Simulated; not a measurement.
A structure of Ni, three planes-slab on hcp Zr, six planes-slab (a run towards one local minimum of the spacing) (layers strained to one cell; started ferromagnetic) off equilibrium:

```xyz
45
Lattice="6.3165 0.0000 0.0000 -3.1582 5.4702 0.0000 0.0000 0.0000 37.4510" Properties=species:S:1:pos:R:3 pbc="T T T"
Zr     0.0000     1.8234     9.0000
Zr    -1.5791     4.5585     9.0000
Zr     3.1582     1.8234     9.0000
Zr     1.5791     4.5585     9.0000
Zr     1.5791     0.9117    11.5520
Zr     0.0000     3.6468    11.5520
Zr     4.7374     0.9117    11.5520
Zr     3.1582     3.6468    11.5520
Zr     0.0000     1.8234    14.1040
Zr    -1.5791     4.5585    14.1040
Zr     3.1582     1.8234    14.1040
Zr     1.5791     4.5585    14.1040
Zr     1.5791     0.9117    16.6560
Zr     0.0000     3.6468    16.6560
Zr     4.7374     0.9117    16.6560
Zr     3.1582     3.6468    16.6560
Zr     0.0000     1.8234    19.2080
Zr    -1.5791     4.5585    19.2080
Zr     3.1582     1.8234    19.2080
Zr     1.5791     4.5585    19.2080
Zr     1.5791     0.9117    21.7600
Zr     0.0000     3.6468    21.7600
Zr     4.7374     0.9117    21.7600
Zr     3.1582     3.6468    21.7600
Ni     0.4512     1.3024    24.4510
Ni     0.0000     3.6468    24.4510
Ni     2.7071     0.5210    24.4510
Ni     2.2559     2.8653    24.4510
Ni     1.8047     5.2097    24.4510
Ni     4.5118     2.0839    24.4510
Ni    -2.2559     4.4283    24.4510
Ni     1.3535     0.2605    26.4510
Ni     0.9024     2.6049    26.4510
Ni     0.4512     4.9493    26.4510
Ni     3.1582     1.8234    26.4510
Ni     2.7071     4.1678    26.4510
Ni     5.4141     1.0419    26.4510
Ni    -1.3535     3.3863    26.4510
Ni     0.0000     0.0000    28.4510
Ni    -0.4512     2.3444    28.4510
Ni    -0.9023     4.6888    28.4510
Ni     1.8047     1.5629    28.4510
Ni     1.3535     3.9073    28.4510
Ni     4.0606     0.7815    28.4510
Ni     3.6094     3.1258    28.4510
```
Starting moments (μB, in the order of the record's atoms Zr Zr Zr Zr Zr Zr Zr Zr Zr Zr Zr Zr Zr Zr Zr Zr Zr Zr Zr Zr Zr Zr Zr Zr Ni Ni Ni Ni Ni Ni Ni Ni Ni Ni Ni Ni Ni Ni Ni Ni Ni Ni Ni Ni Ni): 0.0 0.0 0.0 0.0 0.0 0.0 0.0 0.0 0.0 0.0 0.0 0.0 0.0 0.0 0.0 0.0 0.0 0.0 0.0 0.0 0.0 0.0 0.0 0.0 0.7 0.7 0.7 0.7 0.7 0.7 0.7 0.7 0.7 0.7 0.7 0.7 0.7 0.7 0.7 0.7 0.7 0.7 0.7 0.7 0.7.

Computed with PBE+D3(BJ) (plane waves to 420 eV, PAW). No spin–orbit coupling. Its k-point mesh 6×6×1, Fermi–Dirac width 0.05 eV. A dipole correction is on.

**Question.** What forces act on the atoms (eV/Å, in the order given)?

**Answer.** 
| atom | Fx | Fy | Fz |
|---|---|---|---|
| Zr1 | 0.000 | 0.001 | 0.337 |
| Zr2 | 0.001 | 0.000 | 0.337 |
| Zr3 | 0.000 | 0.000 | 0.336 |
| Zr4 | -0.001 | -0.001 | 0.337 |
| Zr5 | 0.001 | 0.001 | -0.486 |
| Zr6 | 0.000 | 0.000 | -0.485 |
| Zr7 | -0.001 | 0.000 | -0.486 |
| Zr8 | 0.000 | -0.001 | -0.486 |
| Zr9 | -0.001 | -0.002 | -0.030 |
| Zr10 | -0.001 | 0.002 | -0.030 |
| Zr11 | 0.000 | 0.000 | -0.034 |
| Zr12 | 0.002 | 0.000 | -0.030 |
| Zr13 | -0.001 | 0.000 | 0.122 |
| Zr14 | 0.000 | 0.000 | 0.147 |
| Zr15 | 0.000 | -0.001 | 0.122 |
| Zr16 | 0.001 | 0.001 | 0.122 |
| Zr17 | 0.000 | -0.026 | 0.102 |
| Zr18 | -0.022 | 0.013 | 0.102 |
| Zr19 | 0.000 | 0.000 | 0.123 |
| Zr20 | 0.022 | 0.013 | 0.102 |
| Zr21 | -0.029 | 0.059 | 1.476 |
| Zr22 | 0.000 | 0.000 | 1.565 |
| Zr23 | -0.037 | -0.054 | 1.476 |
| Zr24 | 0.065 | -0.005 | 1.476 |
| Ni25 | -0.087 | 0.049 | -1.309 |
| Ni26 | 0.000 | 0.000 | -0.697 |
| Ni27 | 0.138 | -0.042 | -1.334 |
| Ni28 | -0.106 | -0.099 | -1.334 |
| Ni29 | 0.001 | -0.100 | -1.309 |
| Ni30 | -0.033 | 0.141 | -1.334 |
| Ni31 | 0.086 | 0.051 | -1.309 |
| Ni32 | -0.008 | 0.028 | 0.041 |
| Ni33 | -0.022 | -0.016 | 0.065 |
| Ni34 | 0.025 | -0.011 | 0.065 |
| Ni35 | 0.000 | 0.000 | -0.018 |
| Ni36 | 0.029 | -0.007 | 0.041 |
| Ni37 | -0.021 | -0.021 | 0.041 |
| Ni38 | -0.002 | 0.027 | 0.065 |
| Ni39 | 0.000 | 0.000 | 0.305 |
| Ni40 | 0.000 | -0.001 | 0.295 |
| Ni41 | -0.001 | 0.000 | 0.295 |
| Ni42 | 0.004 | 0.009 | 0.307 |
| Ni43 | 0.000 | 0.001 | 0.295 |
| Ni44 | -0.010 | -0.001 | 0.307 |
| Ni45 | 0.005 | -0.008 | 0.307 |
